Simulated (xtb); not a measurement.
xtb 6.7.1, GFN1-xTB: Cd(Br)(nacnac)(dme) (CC1=CC(C)=[N](C)->[Cd]2([Br])([N]1C)<-[O](C)CC[O]->2C), 40 atoms. The geometry is a generated start, not checked to be a minimum at this level.

| Quantity | Value |
|---|---|
| method | GFN1-xTB |
| --acc | 1 (default) |
| --etemp (K) | 300 (default) |
| detailed input (--input) | none: ANC optimiser, Lindh (1995) Hessian, microcycle=20, maxdispl=1.0, hlow=0.01 (default) |
| basis functions | 120 |
| valence electrons | 98 |

Charge 0 and multiplicity 1 are set for this test and not shown to be the ground state.

The structure is relaxed from this start with --opt LEVEL for the levels crude, sloppy, loose, lax, normal, tight, vtight, extreme, once each. Up to the end of the extreme run atoms move by at most 2.7 Å along an axis.

Task: What is the loosest level that ends within 1 meV of the extreme run, and how many cycles does it take?

Result: tight: 194 cycles against 205, ending 0.046 meV above.

```csv
level,cycles,energy above the extreme run (meV),gradient norm (eV/Å)
crude,5,120,0.16
sloppy,11,88,0.096
loose,12,86,0.071
lax,15,85,0.11
normal,22,83,0.038
tight,194,0.046,0.0078
vtight,199,0.012,0.0048
extreme,205,—,0.0046
```
